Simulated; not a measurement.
The parent structure is BP in the zinc blende structure (space group F-43m, No. 216; a = 4.548 Å). Axes: x, y, z lie along the cube axes.

Computed with PBE (PAW, no spin-orbit coupling).

For the base:

| Property | Value |
|---|---|
| Valence-band top at Γ | 0.00, 0.00, 0.00 eV |
| Smallest direct gap | 3.39 eV |

Perturbation: uniaxial strain ε_zz = +1.00 %, all other strain components held at zero, atoms relaxed at fixed cell.

Problem. What happens to the energy relative to the base?

Solution. The energy rises by 1.2 meV/atom.

Problem. Predict the new stress.

Solution. The stress (xx, yy, zz, yz, xz, xy; compression positive) is (-0.69, -0.69, -3.35, 0.00, 0.00, 0.00) GPa.

Problem. What happens to the valence-band top at Γ?

Solution. The valence-band top at Γ (three highest levels, from the VBM) becomes 0.00, 0.00, -0.10 eV (base: 0.00, 0.00, 0.00 eV).

Problem. How does this affect the smallest direct gap?

Solution. The smallest direct gap drops by 0.065 eV (3.39 eV → 3.33 eV).

No phonon test of stability was made.
